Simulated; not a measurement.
An input (PBE, PAW, 420 eV (no SOC)):

Input:
```yaml
crystal:
  lattice:
    - [3.7038500555, 0, 0]
    - [1.8519250278, 3.2076282399, 0]
    - [1.8519250278, -1.0692094133, 2.9868397856]
  atoms:
    - { symbol: Sr, position: [0, 0, 0] }
    - { symbol: O, position: [0, 0.5, 0.5] }
basis: { ecutwfc: 420, ecutrho_ratio: 4, xc_grid: 2, fft_grid_basis: typed }
kpoints: { mp_grid: { grid: [11, 11, 11] } }
hamiltonian:
  xc: pbe
  dispersion: none
  pseudopotentials: { kind: paw }
scf: { occupations: { method: fermi_dirac, width: 0.05 } }
relax: { f_tol: 0.005, max_steps: 50, cell: { stress_tol: 0.01, fix: [a, b, gamma] } }
output: { forces: true, stress: true }
checkpoint: { write: state.ck, write_every: 1000 }
```

Question: Which symmetry and how many k-points will the program report, and about how many plane waves at Γ?

Answer: Space group R-3m (ITA 166) with 12 operations, k-points 146 of 1331, and 711 plane waves at Γ.

Question: And the final pressure?

Answer: -0.95 GPa (compression positive).

The cells carry an imposed strain or load. Whether these cells are dynamically stable was not tested. The cell was made from SrO in the rock salt structure (space group Fm-3m, No. 225) by this change: biaxial strain +0.83 %, plane normal [111], relaxed out of plane.
